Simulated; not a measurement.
GaSe on GaSe (facing Se atop Se, which symmetry holds and which is mostly a maximum against sliding), space group P-3m1.

```xyz
8
Lattice="3.7709 0.0000 0.0000 -1.8855 3.2657 0.0000 0.0000 0.0000 30.7000" Properties=species:S:1:pos:R:3 pbc="T T T"
Se     1.8855     1.0886     8.1244
Ga     0.0000     2.1771     9.3159
Ga     0.0000     2.1771    11.7822
Se     1.8855     1.0886    12.9741
Se     1.8855     1.0886    17.7259
Ga     0.0000     0.0000    18.9178
Ga     0.0000     0.0000    21.3841
Se     1.8855     1.0886    22.5756
```

All values below come from PBE (plane waves to 420 eV, PAW). No spin–orbit coupling; PBE gaps are too small against experiment. Its k-point mesh 9×9×1, Fermi–Dirac width 0.01 eV. A dipole correction is on. The atoms were relaxed in a fixed cell without a dispersion term, so the layers sit too far apart and the splittings between their levels come out too small.

Q: List the levels next to the gap at Γ of this cell's own (folded) zone, from the top of the valence band as sampled on the whole k-mesh (the table ends after a fixed count of bands, which can cut a degenerate set).

A: 
```tsv
band	E − E_v (eV)
v4	-0.430
v3	-0.430
v2	-0.290
v1	-0.074
c1	1.901
c2	2.085
c3	2.970
c4	2.989
```
